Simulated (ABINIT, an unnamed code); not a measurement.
An ABINIT input for a self-consistent single point of Li₂Si (R-3m, 6 atoms in the cell) (DFT, LDA (PW92), plane waves, norm-conserving pseudopotentials (PseudoDojo nc-sr-04 LDA standard)):

```
# Li2Si, PseudoDojo nc-sr-04 LDA standard
pp_dirpath "./"
pseudos "Li.upf, Si.upf"
acell 3*1.0
rprim
         4.1025385384    2.3686017295   11.5886131784
        -4.1025385384    2.3686017295   11.5886131784
        -0.0000000000   -4.7372034590   11.5886131784
natom 6
ntypat 2
znucl 3 14
typat 1 1 1 1 2 2
xcart
         0.0000000000   -0.0000000000   12.4810406907
         0.0000000000   -0.0000000000   22.2847988446
         0.0000000000   -0.0000000000   27.6373474995
         0.0000000000   -0.0000000000    7.1284920358
         0.0000000000   -0.0000000000    2.1370561562
         0.0000000000   -0.0000000000   32.6287833791
ecut 74 Ry
occopt 3
tsmear 0.1 eV
nband 15
kptopt 1
ngkpt 9 9 9
nshiftk 1
shiftk 0 0 0
nstep 100
tolvrs 1.0e-12
prtwf 0
prtden 0
```

**Question.** Give the unnamed-code input for the same structure, mesh, smearing and functional.

**Answer.** This is the input that was run; spellings and numerical settings could be chosen otherwise.

Unnamed-code input:
```yaml
# Li2Si
crystal:
  lattice:
    - [2.170970, 1.253410, 6.132430]
    - [-2.170970, 1.253410, 6.132430]
    - [0.000000, -2.506820, 6.132430]
  atoms:
    - { symbol: Li, position_ang: [-0.000000, -0.000000, 6.604682] }
    - { symbol: Li, position_ang: [-0.000000, 0.000000, 11.792608] }
    - { symbol: Li, position_ang: [-0.000000, -0.000000, 14.625054] }
    - { symbol: Li, position_ang: [-0.000000, 0.000000, 3.772236] }
    - { symbol: Si, position_ang: [0.000000, -0.000000, 1.130881] }
    - { symbol: Si, position_ang: [-0.000000, -0.000000, 17.266409] }
kpoints:
  mp_grid: { grid: [9, 9, 9] }
hamiltonian:
  xc: lda
  pseudopotentials: { paw: { folder: ./paw }, kind: paw }
scf:
  occupations: { method: fermi_dirac, width: 0.1 }
output:
  forces: true
  eigenvalues: true
  stress: true
```

Basis settings and potentials, where a program has them, do not carry over. This input uses DFT, LDA (PW92), plane waves, PAW files made with PBE. LDA parametrisations can differ slightly between programs.

The starting cell comes from a database of computed structures (which also holds hypothetical and non-ambient phases and stackings), without a prior relaxation at this level.
